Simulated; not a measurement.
Response to strain in Fe

Base system: Fe in the bcc (W type) structure (space group Im-3m, No. 229; ferromagnetic).

```
CELL_PARAMETERS angstrom
     -1.41592     1.41592     1.41592
      1.41592    -1.41592     1.41592
      1.41592     1.41592    -1.41592
ATOMIC_POSITIONS crystal
  Fe 0.00000 0.00000 0.00000
```

Strains are applied to the cell and any free atomic positions relax.

All numbers come from PBE, no SOC.

Notes on the quantities. energy relative to the base: free energy F.

```json
[
 {"isotropic strain (%)": "-0.67", "energy relative to the base (meV/atom)": "2.9"},
 {"isotropic strain (%)": "0", "energy relative to the base (meV/atom)": "0.0"},
 {"isotropic strain (%)": "0.74", "energy relative to the base (meV/atom)": "3.4"},
 {"isotropic strain (%)": "0.92", "energy relative to the base (meV/atom)": "?"},
 {"isotropic strain (%)": "1.06", "energy relative to the base (meV/atom)": "6.9"},
 {"isotropic strain (%)": "1.17", "energy relative to the base (meV/atom)": "8.4"}
]
```

Question: Fit ΔE = Aε² + Bε³ (ε in %) to the rows shown and predict the withheld row.

Answer: Least squares on the printed values gives A = 6.34 and B = -0.18 meV/atom (largest residual 0.0 meV/atom); this predicts 5.2 meV/atom, and the run gives 5.3 meV/atom, in agreement.

The magnetic state is the one reached from the starting moments; the real material's order can differ, and small cells can't hold many antiferromagnetic ones. No phonon test of stability was made.
